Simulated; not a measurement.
GaN: response to strain

Take GaN in the wurtzite structure (space group P6_3mc, No. 186; a = 3.2184 Å, c = 5.2432 Å) as the base. Axes: x lies along a and z along c of the hexagonal cell.

Strains are applied to the cell and any free atomic positions relax; under biaxial strain the out-of-plane vector relaxes too; under stress the whole cell relaxes.

Computed with PBE, no SOC.

Notes on the quantities. energy relative to the base: free energy F.

```json
[
 {"case": "base", "energy relative to the base": "0 meV/atom", "band gap": "1.71 eV", "volume per atom": "11.76 Å³", "electron mass": "0.14 mₑ along c, 0.16 mₑ across (at Γ)"},
 {"case": "biaxial strain +0.79 %, plane normal [001], relaxed out of plane", "energy relative to the base": "–", "band gap": "1.64 eV", "volume per atom": "11.90 Å³", "electron mass": "0.14 mₑ out of plane, 0.15 mₑ in plane (at Γ)"},
 {"case": "biaxial strain +4.69 %, plane normal [001], relaxed out of plane", "energy relative to the base": "–", "band gap": "1.11 eV", "volume per atom": "12.62 Å³", "electron mass": "0.11 mₑ out of plane, 0.12 mₑ in plane (at Γ)"},
 {"case": "isotropic strain +1.30 %", "energy relative to the base": "+9.2 meV/atom", "band gap": "1.45 eV", "volume per atom": "12.22 Å³", "electron mass": "0.13 mₑ along c, 0.14 mₑ across (at Γ)"},
 {"case": "isotropic strain +1.47 %", "energy relative to the base": "+12 meV/atom", "band gap": "1.42 eV", "volume per atom": "12.28 Å³", "electron mass": "0.12 mₑ along c, 0.14 mₑ across (at Γ)"},
 {"case": "uniaxial strain ε_xx = −5.74 %", "energy relative to the base": "+43 meV/atom", "band gap": "1.73 eV", "volume per atom": "11.08 Å³", "electron mass": "0.16 mₑ along z, 0.19 mₑ across (at Γ)"},
 {"case": "uniaxial strain ε_yy = +3.54 %", "energy relative to the base": "+14 meV/atom", "band gap": "1.42 eV", "volume per atom": "12.17 Å³", "electron mass": "0.13 mₑ along z, 0.14 mₑ across (at Γ)"},
 {"case": "uniaxial stress, 2 GPa tension along z", "energy relative to the base": "+0.5 meV/atom", "band gap": "1.66 eV", "volume per atom": "11.80 Å³", "electron mass": "0.14 mₑ along z, 0.16 mₑ across (at Γ)"},
 {"case": "uniaxial stress, 5 GPa tension along x", "energy relative to the base": "+3.5 meV/atom", "band gap": "1.61 eV", "volume per atom": "11.87 Å³", "electron mass": "0.14 mₑ along z, 0.15 mₑ across (at Γ)"},
 {"case": "tensor shear ε_xz = −0.31 %", "energy relative to the base": "+0.1 meV/atom", "band gap": "1.70 eV", "volume per atom": "11.76 Å³", "electron mass": "0.14 mₑ along z, 0.16 mₑ across (at Γ)"}
]
```

Masses are band curvatures over ±0.01 Å⁻¹ around the edge. Beyond what the load breaks, stability against distortions was not tested.
